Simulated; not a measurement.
Base system: ZrN in the rock salt structure (space group Fm-3m, No. 225; a = 4.553 Å; relaxed with 0.1 eV smearing). Axes: x, y, z lie along the cube axes.

Computed with Kohn–Sham DFT with the PBEsol functional, run with PAW and 420 eV plane waves, no spin-orbit coupling, earlier PAW set.

Base values:

* **Shortest interatomic distance**: 2.277 Å

Now apply this change: biaxial strain −1.11 %, plane normal [001], relaxed out of plane (Cartesian); in-plane vectors clamped, the third vector and the atoms free.

Question: What happens to the out-of-plane strain?

Answer: The out-of-plane strain is +0.43 %.

Stability against distortions was not tested. All final runs are without spin polarisation. An odd electron count without spin: ZrN.
